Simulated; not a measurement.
Data:

```yaml
crystal:
  lattice:
    - [3.83537, 0.00000, 0.00000]
    - [0.00000, 5.42403, 0.00000]
    - [0.00000, 0.00000, 22.67074]
  atoms:
    - { symbol: Cl, position: [0.75000, 0.48451, 0.32219] }
    - { symbol: Cu, position: [0.25000, 0.34721, 0.36573] }
    - { symbol: Cl, position: [0.25000, 0.98197, 0.41676] }
    - { symbol: Cu, position: [0.75000, 0.68971, 0.40813] }
    - { symbol: Cl, position: [0.75000, 0.49754, 0.50000] }
    - { symbol: Cu, position: [0.25000, 0.24567, 0.50000] }
    - { symbol: Cl, position: [0.25000, 0.98197, 0.58324] }
    - { symbol: Cu, position: [0.75000, 0.68971, 0.59187] }
    - { symbol: Cl, position: [0.75000, 0.48451, 0.67781] }
    - { symbol: Cu, position: [0.25000, 0.34721, 0.63427] }
```

No spin polarisation.

All numbers come from PBE, PAW, 420 eV (scalar-relativistic without spin-orbit coupling). Settings: 9×6×1 k-points, 0.05 eV Fermi–Dirac smearing. The cell is a slab with vacuum along z.

Question: Predict the band gap, valence-band top at Γ and gap character.

Answer: The band gap comes out as 1.12 eV. The valence-band top at Γ (three highest levels, from the VBM) comes out as 0.00, -0.04, -0.20 eV. The gap character comes out as direct at Γ.

No phonon test of stability was made. No Hubbard U is applied. The final runs are not spin-polarised. The cell was made from CuCl in the zinc blende structure (space group F-43m, No. 216) by this change: a free-standing slab of 5 layers (10 atoms, 2 a layer) is cut normal to [110], with 15 Å of vacuum and the in-plane cell held at bulk.
